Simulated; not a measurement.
## Convergence test for Ge3N4 (P6_3/m, 14 atoms in the cell)

```xyz
14
Lattice="8.1322 0.0000 0.0000 -4.0661 7.0427 0.0000 0.0000 0.0000 3.1147" Properties=species:S:1:pos:R:3 pbc="T T T"
Ge     5.7854     1.6584     2.3360
Ge    -1.7192     5.3843     0.7787
Ge     1.4564     5.8395     0.7787
Ge     2.6097     1.2033     2.3360
Ge     3.8033     4.1811     2.3360
Ge     0.2628     2.8617     0.7787
N      4.0661     2.3476     2.3360
N      0.0000     4.6952     0.7787
N      1.4904     6.8506     2.3360
N      2.5757     0.1921     0.7787
N      2.9446     4.7160     0.7787
N      1.1215     2.3267     2.3360
N     -2.6119     4.9081     2.3360
N      6.6780     2.1346     0.7787
```

Method: HSE06, default PAW files made with PBE (plane waves).

The starting cell comes from a database of computed structures (which also holds hypothetical and non-ambient phases and stackings), without a prior relaxation at this level. Its lattice was rescaled by a random factor within 2.5 % of one. In the base run, with a pressure of about -7 GPa the cell is away from its equilibrium volume at this level. The program's pressure includes its estimate of the finite-basis (Pulay) stress.

Held fixed: basis.ecutwfc = 420 eV; hamiltonian.xc = hse06; hamiltonian.pseudopotentials = {kind: paw} (the program's default PAW files); scf.occupations.method = gaussian; scf.occupations.width = 0.05 eV.

ΔF is the free energy per atom less that of the last row (2 2 4).

The series runs over kpoints.mp_grid.grid = 1 1 2; 1 1 3; 2 2 3; 2 2 4.

Problem. From which setting on does the gap on the mesh stay within 0.05 eV of the last one?

Solution. From kpoints.mp_grid.grid = 2 2 3 on; the one before it is off by 0.068 eV. Only the last setting checks this, so the series should go further.

Problem. From which setting on does the pressure stay within 0.1 GPa of the last one?

Solution. From kpoints.mp_grid.grid = 2 2 3 on; the one before it is off by 0.59 GPa. Only the last setting checks this, so the series should go further.

```
kpoints.mp_grid.grid  ΔF (meV/atom)  pressure (GPa)  largest force (eV/Å)  gap on the mesh (eV)  k-points  iterations
--------------------  -------------  --------------  --------------------  --------------------  --------  ----------
1 1 2                         184.6           -7.25                 0.201                 3.449         2          18
1 1 3                          46.3           -7.82                 0.155                 3.379         2          20
2 2 3                          20.8           -7.17                 0.126                 3.335         4          20
2 2 4                          0.00           -7.23                 0.107                 3.311         6          17
```

Gaps are taken between levels on the mesh.

Keys are those of the program.
